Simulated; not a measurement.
Phonon-limited resistivity of CuSn (P6_3/mmc) against temperature in μΩ·cm, PBEsol, DFPT electron-phonon coupling, linearised Boltzmann equation run with an electronic-structure code, harmonic crystal at a fixed cell. x, y and z are the axes of this cell:
```
CuSn
1.0
    4.12022     0.00000     0.00000
   -2.06011     3.56821     0.00000
    0.00000     0.00000     4.97394
Cu Sn
2 2
Direct
  0.00000   0.00000   0.00000
  0.00000   0.00000   0.50000
  0.33333   0.66667   0.25000
  0.66667   0.33333   0.75000
```

| T | ρ (x, y) | ρ (z) |
|---|---|---|
| 50 K | 0.42 | 0.55 |
| 77 K | … | 1.26 |
| 100 K | 1.40 | 1.88 |
| 150 K | 2.4 | 3.2 |
| 200 K | 3.3 | 4.4 |
| 250 K | … | 5.6 |
| 273 K | 4.6 | 6.2 |
| 300 K | 5.1 | 6.8 |
| 350 K | 6.0 | … |
| 400 K | 6.8 | 9.2 |

Task: Some entries are withheld; supply them.

Result: 
- 77 K, ρ (x, y): 0.95
- 250 K, ρ (x, y): 4.2
- 350 K, ρ (z): 8.0

A metal at this level (no band gap). Only scattering by harmonic phonons is included (no impurities, grain boundaries, electron-electron scattering or thermal expansion). Spin-orbit coupling is left out. The run warned that the eigensolver left some states short of its tolerance. Halving the electron mesh (24x24x16) moves the resistivity by up to 8 %. Smearing 0.20 eV; phonons on a 4x4x3 q mesh, which this run doesn't test and which matters most at low temperature.

Formula and space group known from diffraction (Crystallography Open Database), not checked to be the room-temperature form: CuSn (P6_3/mmc).
